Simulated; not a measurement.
K: response to strain

The reference is K in the bcc (W type) structure (space group Im-3m, No. 229; a = 5.215 Å; relaxed with 0.1 eV smearing). Axes: x, y, z lie along the cube axes.

Strains are applied to the cell and any free atomic positions relax.

The values are results of PBEsol (PAW, without spin-orbit coupling), not measurements.

Notes on the quantities. energy relative to the base: free energy F; pressure: mean of the normal stresses, compression positive.

```json
[
 {"case": "base", "energy relative to the base": "0 meV/atom", "volume per atom": "70.90 Å³", "pressure": "0.0 GPa"},
 {"case": "uniaxial strain ε_zz = −3.00 %", "energy relative to the base": "[?]", "volume per atom": "68.77 Å³", "pressure": "0.1 GPa"},
 {"case": "uniaxial strain ε_zz = −2.50 %", "energy relative to the base": "+0.7 meV/atom", "volume per atom": "69.13 Å³", "pressure": "0.1 GPa"},
 {"case": "uniaxial strain ε_zz = −1.00 %", "energy relative to the base": "+0.1 meV/atom", "volume per atom": "70.19 Å³", "pressure": "0.0 GPa"},
 {"case": "uniaxial strain ε_zz = −0.50 %", "energy relative to the base": "0.0 meV/atom", "volume per atom": "70.54 Å³", "pressure": "0.0 GPa"},
 {"case": "uniaxial strain ε_zz = +1.00 %", "energy relative to the base": "0.0 meV/atom", "volume per atom": "71.61 Å³", "pressure": "0.0 GPa"},
 {"case": "uniaxial strain ε_zz = +1.50 %", "energy relative to the base": "+0.1 meV/atom", "volume per atom": "71.96 Å³", "pressure": "0.0 GPa"},
 {"case": "uniaxial strain ε_zz = +2.00 %", "energy relative to the base": "+0.3 meV/atom", "volume per atom": "72.32 Å³", "pressure": "-0.1 GPa"},
 {"case": "uniaxial strain ε_zz = +2.50 %", "energy relative to the base": "+0.4 meV/atom", "volume per atom": "72.67 Å³", "pressure": "-0.1 GPa"},
 {"case": "uniaxial strain ε_zz = +3.00 %", "energy relative to the base": "[?]", "volume per atom": "73.03 Å³", "pressure": "-0.1 GPa"}
]
```

What belongs in the blanks?


- uniaxial strain ε_zz = −3.00 %, energy relative to the base: +1.0 meV/atom
- uniaxial strain ε_zz = +3.00 %, energy relative to the base: +0.6 meV/atom

Stability against distortions was not tested.
